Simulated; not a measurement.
Results of PBE (plane waves, PAW) for ZrSiTe (P4/nmm, No. 129).

Numerical settings: plane-wave cutoff 520 eV, scalar-relativistic PAW data made under PBE.

Computed at the level's own relaxed cell.

Q: What does this level give for the lattice constant a and c axis length?

A: 
lattice constant a: 3.685 Å
c axis length: 10.282 Å

Note: for a layered or molecular solid the relaxed cell lies over 5 % above the published volume, where the minimum can be shallow; the cell comes from a level without a dispersion term, which matters for the spacing of layers, chains or molecules; the volume lies 7 % above that of the published cell.

Spin–orbit coupling is not included.

Static lattice: no zero-point or thermal effects.

It cost around 6 core-minutes (rough) of CPU time.
